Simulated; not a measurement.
This concerns the surface energy of the Mg(0001) slab, the mean of its two faces. Reaction: 16 Mg (hcp) → cell A.

A: a slab of Mg (hcp, P6₃/mmc) cut along (0001), 16 atoms, hexagonal cell of 3.20 Å (8.8 Å²), symmetry P-3m1, 39.1 Å thick under 16 Å of vacuum, in-plane vectors held at the crystal's; planes from bottom to top: Mg × 16; all atoms within 0.5 Å of the crystal's sites, so no reconstruction; spin state with PBE: run without spin.

The program with PAW potentials; structures come from PBE relaxations, nuclei static, no net charge. The program runs with its default PAW set. Other levels take these structures. The lattices are those relaxed with PBE, so at other levels the solids can be strained, which can change the spread. A dispersion term was computed beside PBE (D3(BJ)) and r2SCAN (D4) only, and is taken off here.

Measured surface energy, not of this face alone: 0.79 J/m² (polycrystalline surface; as tabulated in arXiv:1107.0544). It is no value for one ideal face, so it sets the scale and ranks no level.

What do the levels (PBE, LDA, PBEsol, RPBE, r2SCAN) give beside the measured value?


| Method | computed (J/m²) | computed less measured |
|---|---|---|
| PBE | 0.53 | -0.26 |
| LDA | 0.62 | -0.17 |
| PBEsol | 0.60 | -0.19 |
| RPBE | 0.46 | -0.33 |
| r2SCAN | 0.59 | -0.20 |

The levels span 0.16 J/m², from RPBE (0.46) to LDA (0.62).
